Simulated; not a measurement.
For TeO2 (P2₁2₁2₁, No. 19), rVV10 (plane waves, PAW) gives:

```
Property               Result
---------------  ------------
cohesive energy  4.05 eV/atom
band gap              2.85 eV
```

Question: What does HSE06 (plane waves, PAW) give for the same quantities?

Answer: 
- cohesive energy: 3.48 eV/atom (drops by 0.57 eV/atom)
- band gap: 4.25 eV (goes up by 1.40 eV)

Changes are worked out from the printed values.

Unless a cell is named, each level is at its own relaxed cell (rVV10 15.57, HSE06 16.45 Å³/atom).

Levels without +SOC leave out spin–orbit coupling, which shifts energies and cells of such heavy elements.

Levels without +SOC have no spin–orbit coupling; where heavier elements are present it shifts gaps, mostly down, and can invert bands. Density-functional gaps are differences of (generalised) Kohn–Sham levels.

The program's density-functional and Hartree–Fock values are scalar-relativistic unless marked +SOC, with PAW data made under PBE.

The program is an electronic-structure code.
